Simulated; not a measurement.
Step 2 of the relaxation of Ga vacancy + Te on the Sb site in zinc-blende GaSb, charge 0: positions (Å) and forces (eV/Å). Calculation: PBE, PAW (plane waves to 420 eV). 2×2×2 shifted k-points, no spin polarisation. The relaxation began from host sites, with small random moves.

```
63
Lattice="12.4252 0.0000 0.0000 0.0000 0.0000 -12.4252 0.0000 12.4252 0.0000" Properties=species:S:1:pos:R:3:forces:R:3 pbc="T T T"
Ga    -0.0407     3.0681    -3.0642   -0.0202    0.0096   -0.0206
Ga     3.0685     3.0683     0.0401   -0.0389   -0.0270    0.0373
Ga     3.1309    -0.0300    -3.1258   -0.0298   -0.0826    0.0408
Sb     1.5548     4.6396    -1.5581   -0.0145    0.0318    0.0345
Sb     1.5476     1.5444    -4.6327   -0.0580    0.0414   -0.0411
Sb     4.6440     1.5423    -1.5430    0.0051    0.0555    0.0199
Sb     4.6550     4.6578    -4.6575   -0.0010    0.0050    0.0191
Ga    -0.0051     6.1956    -0.0090    0.0219   -0.0047    0.0249
Ga     0.0256     9.3028    -3.1296   -0.1062    0.2225    0.0949
Ga     3.1291     9.2965    -0.0210   -0.1766    0.0482    0.0555
Ga     3.1008     6.2149    -3.1028   -0.0284   -0.1045   -0.0637
Te     1.4732    10.9582    -1.4635    0.0250   -0.0575   -0.0703
Sb     1.5410     7.7610    -4.6678    0.2203   -0.0078    0.0313
Sb     4.6607     7.7467    -1.5566    0.0238    0.0882   -0.0835
Sb     4.6866    10.8591    -4.6887   -0.1622   -0.0714    0.1602
Ga     0.0079     0.0083    -6.2235   -0.0111   -0.0192   -0.0001
Ga     0.0670     3.0578    -9.3620   -0.1402    0.1486    0.1195
Ga     3.1023     3.0955    -6.2172   -0.0009   -0.0132    0.0599
Ga     3.0696     0.0432    -9.3503   -0.0542    0.0462   -0.0511
Sb     1.5433     4.6645    -7.7544    0.0593   -0.0461   -0.0777
Sb     1.4291     1.4734   -10.9529    0.0063   -0.2821   -0.2445
Sb     4.6650     1.5513    -7.7614   -0.0939    0.0632   -0.0757
Sb     4.6623     4.6605   -10.8724   -0.0705   -0.0781    0.0169
Ga     0.0076     6.2124    -6.2063   -0.0983   -0.0413   -0.0517
Ga    -0.0385     9.3598    -9.3410   -0.0364    0.0549   -0.0052
Ga     3.0969     9.3141    -6.2182    0.0393    0.0088   -0.0243
Ga     3.1134     6.2050    -9.3247   -0.0896    0.0683   -0.0202
Sb     1.5631    10.8759    -7.7717   -0.0745    0.0113   -0.0409
Sb     1.5188     7.7775   -10.8661    0.1168   -0.0113   -0.0550
Sb     4.6559     7.7719    -7.7663    0.0145   -0.0369   -0.0017
Sb     4.6377    10.8840   -10.8750    0.0562    0.0220    0.0087
Ga     6.2202    -0.0017    -0.0058   -0.0039   -0.0183    0.0577
Ga     6.2246     3.0933    -3.1070   -0.0899    0.0198    0.0119
Ga     9.3487     3.0724    -0.0451   -0.0078    0.0170    0.0201
Ga     9.3352     0.0378    -3.0701    0.0777    0.0576    0.0362
Sb     7.7526     4.6706    -1.5441    0.1000   -0.0829   -0.0643
Sb     7.7616     1.5556    -4.6735    0.0501    0.0061    0.0976
Sb    10.9481     1.4782    -1.4510    0.0819   -0.2097    0.1514
Sb    10.8663     4.6624    -4.6604    0.0229   -0.0827    0.0501
Ga     6.2081     6.2069    -0.0053    0.0010    0.0017    0.0435
Ga     6.2156     9.3169    -3.0990    0.0288   -0.0058   -0.0148
Ga     9.3443     9.3481     0.0296    0.0337    0.0658    0.1031
Ga     9.3275     6.2091    -3.1073    0.0007    0.0844    0.0484
Sb     7.7734    10.8689    -1.5504    0.0024    0.0113   -0.0070
Sb     7.7602     7.7705    -4.6574    0.0177   -0.0440    0.0019
Sb    10.8798     7.7920    -1.5375   -0.0272   -0.0808   -0.0493
Sb    10.8618    10.9010    -4.6584    0.0686   -0.0766    0.0766
Ga     6.2105     0.0018    -6.2170    0.0324    0.0322   -0.0134
Ga     6.2131     3.1005    -9.3248    0.0386   -0.0035   -0.0011
Ga     9.3303     3.0940    -6.2163    0.0152    0.0337   -0.0638
Ga     9.3469    -0.0334    -9.3467   -0.0142   -0.0650   -0.0064
Sb     7.7682     4.6632    -7.7680    0.0170   -0.0449   -0.0039
Sb     7.7704     1.5529   -10.8685    0.0238    0.0261   -0.0268
Sb    10.8743     1.5529    -7.7823    0.0276    0.0540   -0.0066
Sb    10.8764     4.6411   -10.8711   -0.0289   -0.0197    0.0282
Ga     6.2152     6.2042    -6.2203   -0.0098    0.0241    0.0197
Ga     6.2230     9.3172    -9.3277   -0.0691    0.0374   -0.0308
Ga     9.3224     9.3139    -6.2218    0.0014    0.0603    0.0541
Ga     9.3271     6.2124    -9.3314    0.0596   -0.0775   -0.0023
Sb     7.7492    10.8839    -7.7540    0.1177   -0.0645   -0.0974
Sb     7.7626     7.7506   -10.8735    0.0307    0.1146    0.0002
Sb    10.8684     7.7608    -7.7608   -0.0048    0.0404   -0.0549
Sb    10.9375    10.9682   -10.9403    0.1228    0.1477   -0.1540
```

The cell's energy here lies 0.13 eV above the relaxed end, reached after 6 steps.
